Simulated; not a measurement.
**S interstitial in fcc Pt**

Level of theory: PBE, PAW (plane waves to 420 eV). Set-up: 32-site cell; 6×6×6 shifted k-points; start: void with 6Pt nearest; no spin–orbit coupling; not converged in cell size; the relaxation kept the symmetry of the starting site.

Neighbours after relaxation, in Å: of the S atom: Pt 2.20, Pt 2.20, Pt 2.20, Pt 2.20, Pt 2.20, Pt 2.20.

Formation energies E_f are those of the neutral cell. Chemical conditions: impurity bounded by its compound with the host (Δμ(S) = -0.88 eV, bounded by PtS (P4_2/mmc); only phases computed here count, gases as isolated molecules at 0 K). Reference phases: S: S8 molecule in a box.

The name describes the start; the neighbours show where the atoms ended.

```json
[
 {"charge": "0", "moment (μB)": "not spin-polarised", "point group": "Oh", "largest move off a lattice site (Å)": "0.22", "E_f, impurity bounded by its compound with the host (eV)": "3.57"}
]
```

Point groups are those of the whole cell at tolerances of 0.03 and 0.1 Å ("near" where only the looser one holds); none is given for unsettled states.

No other site or start that was run ended lower by more than 0.1 eV.
